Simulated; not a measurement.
## H-capped wurtzite CdSe nanowire along [0001], 12 atoms a period besides the caps

Levels: PBE (plane waves to 420 eV, PAW); PBE with spin-orbit coupling; r2SCAN (plane waves to 500 eV, PAW). Unmarked values and the geometry are of the first. Mesh 1×1×6. No spin polarisation. It repeats along c; a and b span vacuum. An idealised model, cut from the bulk lattice. Only distortions within the start's symmetry and period were free. Values not marked SOC lack spin–orbit coupling.

period along the axis (24 atoms): 6.856 Å
largest distance between nuclei across the axis: 9.09 Å
energy over the bulk wurtzite CdSe and H2 molecule: +624 meV per atom other than the caps
PBE gap: 3.43 eV, indirect, from Γ to k = 0.167 × 2π/c
electron mass along the axis (PBE): 0.97 mₑ
hole mass along the axis (PBE): 3.1 mₑ
valence and conduction edges under the vacuum level (PBE): 6.36 and 2.93 eV
PBE+SOC gap at this geometry: 3.38 eV
r2SCAN gap at this geometry: 3.95 eV

```xyz
24
Lattice="18.5000 0.0000 0.0000 0.0000 19.5000 0.0000 0.0000 0.0000 6.8559" Properties=species:S:1:pos:R:3 pbc="T T T"
Cd     6.6321     8.2385     0.0042
Se     7.2624     8.6024     2.6235
Cd     6.6321    11.2615     3.4321
Se     7.2624    10.8976     6.0515
Cd     9.2500     6.7269     3.4321
Se     9.2500     7.4547     6.0515
Cd     9.2500    12.7731     0.0041
Se     9.2500    12.0453     2.6235
Cd    11.8679     8.2385     0.0042
Se    11.2376     8.6024     2.6235
Cd    11.8679    11.2615     3.4321
Se    11.2376    10.8976     6.0515
H      5.3136     7.4775     6.0928
H      6.0873     7.9240     3.2152
H      5.3136    12.0225     2.6648
H      6.0873    11.5760     6.6432
H      9.2500     5.2046     2.6647
H      9.2500     6.0980     6.6433
H      9.2500    14.2954     6.0927
H      9.2500    13.4020     3.2153
H     13.1864     7.4775     6.0928
H     12.4127     7.9240     3.2152
H     13.1864    12.0225     2.6648
H     12.4127    11.5760     6.6432
```
